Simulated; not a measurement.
For TiO2 (C2/m, No. 12, 12 atoms in the cell; start mp-554278; the bronze-type polymorph, TiO2(B)), PBEsol (plane waves, PAW) gives:

- cohesive energy: 7.34 eV/atom
- band gap: 2.81 eV

### Question
What does r²SCAN (PAW) give for the same quantities?

### Answer

- cohesive energy: 6.78 eV/atom (drops by 0.56 eV/atom)
- band gap: 3.20 eV (goes up by 0.39 eV)

Changes are worked out from the printed values.

Unless a cell is named, each level is at its own relaxed cell (PBEsol 11.81, r²SCAN 11.89 Å³/atom).

Cohesive energies are taken against free spin-polarised atoms, at both levels with four unpaired electrons on Ti (its measured ground state has two) and two on O.

Density-functional gaps are differences of (generalised) Kohn–Sham levels.

Caveats: the relaxation could not lower the start's symmetry, so the cell can be a saddle point above a distorted one (PBEsol, r²SCAN). The program's density-functional and Hartree–Fock values are scalar-relativistic unless marked +SOC, with PAW data made under PBE.

A start named mp-… is a Materials Project structure, which need not be a measured phase.
